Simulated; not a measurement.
**Nb3Sn: response to strain**

Base system: Nb$_{3}$Sn in the A15 (Cr3Si type) structure (space group Pm-3n, No. 223; a = 5.2586 Å). Axes: x, y, z lie along the cube axes.

Strains are applied to the cell and any free atomic positions relax; under biaxial strain the out-of-plane vector relaxes too.

Calculations: PBEsol (plane waves to 420 eV, PAW, spin-orbit coupling left out).

Notes on the quantities. energy relative to the base: free energy F; pressure: mean of the normal stresses, compression positive.

```tsv
change	energy relative to the base	pressure	shortest interatomic distance
base	0 meV/atom	0.0 GPa	2.629 Å
biaxial strain −0.56 %, plane normal [001], relaxed out of plane	+0.3 meV/atom	0.6 GPa	2.561 Å
biaxial strain +0.74 %, plane normal [001], relaxed out of plane	+0.9 meV/atom	-1.0 GPa	2.593 Å
biaxial strain +1.81 %, plane normal [001], relaxed out of plane	+8.1 meV/atom	-3.0 GPa	2.586 Å
biaxial strain −0.64 %, plane normal [110], relaxed out of plane	+0.2 meV/atom	0.5 GPa	2.607 Å
biaxial strain +2.55 %, plane normal [111], relaxed out of plane	+8.3 meV/atom	-2.4 GPa	2.649 Å
isotropic strain +2.60 %	+56 meV/atom	-11.5 GPa	2.698 Å
isotropic strain +4.59 %	+164 meV/atom	-17.8 GPa	2.750 Å
uniaxial strain ε_yy = −0.80 %	+0.7 meV/atom	1.5 GPa	2.594 Å
```

Without a gap, meshes like the base's 9×9×9 leave anisotropic stresses uncertain by several tenths of a GPa, and small strain energies with them. No phonon test of stability was made. All final runs are without spin polarisation.

The program is a first-principles code.
